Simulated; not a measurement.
## Thickness series in HfO2

Consider HfO2 in the fluorite structure (space group Fm-3m, No. 225; a = 5.058 Å). Axes: x, y, z lie along the cube axes.

Free-standing slabs (3 atom(s) a layer) normal to [111] with 15 Å of vacuum; in-plane cell held at bulk.

Computed with r2SCAN, no SOC.

Computed cases, in order: 1 layer; 2 layers; 3 layers; 4 layers; 5 layers; 6 layers.

### Question
Between which two neighbouring cases does the gap turn between direct and indirect?

### Answer
Between 2 layers (4.98 eV, indirect, k = (0, 0.364, 0) in the run's primitive reciprocal basis → Γ) and 3 layers (4.70 eV, direct at M). The whole series: 1 layer: 4.12 eV, indirect, K–Γ (40 % along) → K; 2 layers: 4.98 eV, indirect, k = (0, 0.364, 0) in the run's primitive reciprocal basis → Γ; 3 layers: 4.70 eV, direct at M; 4 layers: 4.59 eV, direct at M; 5 layers: 4.50 eV, direct at M; 6 layers: 4.45 eV, direct at M.

Spin-orbit coupling, missing from the scalar runs, can matter with Hf. Stability against distortions was not tested. This is not the structure that HfO2 has at room temperature and ambient pressure. k-point labels follow each cell's own Brillouin zone.
